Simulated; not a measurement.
Input and output of a self-consistent single point for Te₂Mo (P1, 6 atoms in the cell) (unnamed code).

Method of the run: PBE0, default PAW files made with PBE (plane waves; the unnamed code).

```
CELL_PARAMETERS angstrom
      3.56565     0.00000     0.00000
     -1.78283     3.08794     0.00000
      0.00000     0.00000    14.64778
ATOMIC_POSITIONS crystal
  Te 0.32952 0.66203 0.62503
  Te 0.65512 0.32182 0.38355
  Te 0.68814 0.34248 0.12583
  Te 0.31720 0.65892 0.86798
  Mo 0.33393 0.66441 0.24791
  Mo 0.67609 0.35034 0.74971
```

Reference input (self-consistent single point, DFT, HSE06, plane waves, default PAW files made with PBE): basis.ecutwfc = 420 eV; kpoints.mp_grid.grid = 4 4 1; hamiltonian.xc = hse06; hamiltonian.pseudopotentials = {kind: paw} (the program's default PAW files); scf.occupations.method = gaussian; scf.occupations.width = 0.02 eV. This run's input differs from it in these lines:

Unnamed-code input:
```diff
@@ -18,3 +18,3 @@
 hamiltonian:
-  xc: hse06
+  xc: pbe0
   pseudopotentials: { kind: paw }
```

Output, abridged:

```
   [... inner SCF lines left out ...]
SCF 1 stopped early in 7 iterations: F = -37833.292434 eV  dr2 = 8.09e-5
Functional: x = 0.75 pbe(κ = 0.804, μ = 0.2195149727645171) + 0.25 exact, c = pbe(β = 0.06672455060314922)
Exchange kernel: α = 0.2500, full range, Wigner–Seitz truncation, v(0) = 6473.5009 eV·Å³, q-mesh 4×4×1, nearest image of the exchange supercell L = 14.26 Å, …
SCF 2 stopped early in 12 iterations: F = -37850.649697 eV  dr2 = 4.29e-6
hybrid outer 1: dexx = +3.070e-2 eV, tail = 2.57e-4 eV
Exchange kernel: α = 0.2500, full range, Wigner–Seitz truncation, v(0) = 6473.5009 eV·Å³, q-mesh 4×4×1, nearest image of the exchange supercell L = 14.26 Å, …
SCF 3 converged in 9 iterations: F = -37850.649945 eV  dr2 = 6.28e-10
hybrid outer 2: dexx = +1.843e-6 eV, tail = 4.41e-8 eV, Δε = 2.15e-3 eV (about 6.05e-5 eV left of the loop's levels), ΔF = 2.48e-3 eV/Å (tail 6.94e-4)
hybrid SCF converged: 2 outer / 21 inner (+7 warm-up), last move |dexx| = 1.84e-6 eV, tail = 4.41e-8 eV
Stability not checked (fock_operator)
Free energy (F): -37850.649945 eV
Frozen-core exchange: fock
Internal energy: -37850.649945 eV  (E = F + TS)
E sigma→0 (E₀):  -37850.649945 eV
Fermi energy:    11.561004 eV
--- Forces (eV/Å), atoms counted from 1 ---
  atom   1  Te     0.06240534     0.44223500     0.66896870
  atom   2  Te     0.09771446     0.11706747    -2.26633593
  atom   3  Te    -0.38408215    -0.24226758     0.57692946
  atom   4  Te     0.40898316     0.61853517     0.46514343
  atom   5  Mo     0.28223116     0.12863351     1.66899432
  atom   6  Mo    -0.46724449    -1.06418280    -1.11365961
--- Stress (GPa, compression-positive) ---
       -3.635626       0.337169       1.416637
        0.337169      -4.705192       0.879048
        1.416637       0.879048      -5.181383
  P = ⅓ Tr σ = -4.5074 GPa (-45.074 kbar)
  The stress holds the Pulay correction. Without it, at fixed plane waves, as pw.x and ABINIT print it: P = -4.5425 GPa
```

The run converged, with 28 iterations in all over 3 SCF loops. 

The starting cell comes from a database of computed structures (which also holds hypothetical and non-ambient phases and stackings), without a prior relaxation at this level. Its atoms were displaced at random from the sites of space group no. 194. The displaced atoms add to the stress, so the pressure of about -5 GPa does not by itself show how far the cell is from its equilibrium volume at this level. Forces in this geometry exceed 1 eV/Å. The unnamed code's pressure includes its estimate of the finite-basis (Pulay) stress.

These are the values that this program gave, and no reference.

Cost on one core of a shared machine: roughly 2 min.
